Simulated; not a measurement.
For SiO2 (P4₁2₁2, No. 92), PBEsol-D3(BJ) (PAW) gives:

| Property | Value |
|---|---|
| equilibrium lattice constant a | 4.904 Å |
| lattice parameter c | 6.763 Å |
| cohesive energy | 6.86 eV/atom |
| band gap | 5.66 eV |

Q: What does r²SCAN+rVV10 (plane waves, PAW) give for the same quantities?

A: 
- lattice constant a: 4.898 Å (drops by 0.1 %)
- lattice parameter c: 6.748 Å (shrinks by 0.2 %)
- cohesive energy: 6.54 eV/atom (decreases by 0.32 eV/atom)
- band gap: 6.35 eV (increases by 0.69 eV)

Changes are worked out from the printed values.

Unless a cell is named, each level is at its own relaxed cell (PBEsol-D3(BJ) 13.55, r²SCAN+rVV10 13.49 Å³/atom).

Density-functional gaps are differences of (generalised) Kohn–Sham levels.

The program's density-functional and Hartree–Fock values are scalar-relativistic unless marked +SOC, with PAW data made under PBE.
